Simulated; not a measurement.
Consider a 60-atom cell of (Al,Ga)2O3 started in the corundum structure, site fractions Al 0.625, Ga 0.375, short-range order +0.02 in the first shell of the mixed sites (0 is random, a negative value favours unlike neighbours), space group P1 at the end. Its start:

```xyz
60
Lattice="7.3548 4.2463 -0.0001 -2.4514 4.2459 0.0000 -0.0002 -0.0001 13.3050" Properties=species:S:1:pos:R:3 pbc="T T T"
Ga    -2.4758     4.2345    11.4114
Ga     2.4755     4.2593    11.4111
Al    -0.0062     5.6610     2.4702
Ga     0.0436     2.8460     6.9590
Al     4.9086     5.6600     2.4510
Al     2.4100     7.0647     6.9052
Ga     7.3776     4.2679     4.7198
Al     2.4289     4.2274     4.6847
Al     2.4888     1.4456     9.1035
Ga    -0.0024     2.8301     0.3121
Al     4.8689     5.6291     9.1156
Al     4.9053     2.8306     0.2714
Al     4.8963     8.4883     1.9820
Al     2.4610     4.2495     1.9587
Al     0.0373     5.6687     6.3814
Ga     0.0101     2.8382    10.7680
Ga     4.8653     5.6531     6.3495
Al     2.4416     7.0694    10.8236
Ga    -0.0138    -0.0180     8.5957
Al     2.4656     4.2636     8.6374
Al     2.4713     1.4239    13.0767
Al     0.0186     2.8459     4.1623
Al     4.8812     5.6523    13.0769
Ga     4.8856     2.8182     4.1041
O     -1.4431     2.8086     5.4906
O      3.3688     2.8555     5.5695
O      0.9728     4.2879     9.9111
O      0.9908     1.3635     1.1383
O      5.7899     4.2454    10.0035
O      3.3968     5.6501     1.1064
O      5.6465     4.0694     5.5788
O      0.7509     4.1673     5.4873
O      0.8195     1.2878     9.9584
O      5.5801     6.9538     1.1187
O      3.1951     5.5668     9.9581
O      3.2048     2.7238     1.1255
O      6.3524     5.6832     7.7982
O      1.5058     5.6481     7.7401
O      1.5315     2.7908    12.2306
O     -0.9191     4.2278     3.2733
O      3.9038     7.0088    12.2228
O      3.9122     4.3054     3.3156
O      4.0845     6.9144     7.7565
O      1.7838     2.7262     7.7837
O     -0.7084     4.1750    12.2185
O     -0.7443     1.3195     3.2904
O      4.2157     4.1223    12.2354
O      1.6672     5.4908     3.2966
O     -0.7174     4.4438     7.7290
O      4.1413     4.3236     7.8052
O      1.6780     5.8375    12.2177
O      1.7158     2.9422     3.3202
O     -0.8150     1.5408    12.2369
O      4.1790     7.1817     3.2669
O      0.8193     1.5835     5.5196
O      3.1201     5.7420     5.5406
O      3.2278     2.9408     9.9654
O      0.7935     4.4183     1.1148
O     -1.7487     2.8915     9.9568
O      5.6476     4.3668     1.1314
```

The mixing enthalpy is taken against the end members in the corundum type (which need not be the stable form of Ga2O3), relaxed in the same cell and mesh.

The numbers are results of PBE (plane waves to 420 eV, PAW), not measurements. No spin–orbit coupling; PBE gaps are too small against experiment. Its k-point mesh 3×4×2, Fermi–Dirac width 0.01 eV.

```tsv
end member	weight	volume per atom (Å³)	PBE gap (eV)
Al2O3	0.625	8.76	5.85
Ga2O3	0.375	10.06	2.42
```

Question: Predict the alloy's volume, bond lengths, mixing enthalpy and gap.

Answer: 
```
Property                                                                                               Result
----------------------------------------------------------  -------------------------------------------------
volume per atom                                                                                       9.24 Å³
Al–O bonds                                                       1.944 Å on average, from 1.864 to 2.043 (90)
Ga–O bonds                                                       2.013 Å on average, from 1.918 to 2.126 (54)
mixing enthalpy per site of the mixed sublattice                                                       27 meV
departure of the mean lattice parameter from Vegard's line  under 0.15 %, inside the noise of the relaxations
PBE gap over the mesh and listed points off it                                                        4.10 eV
```
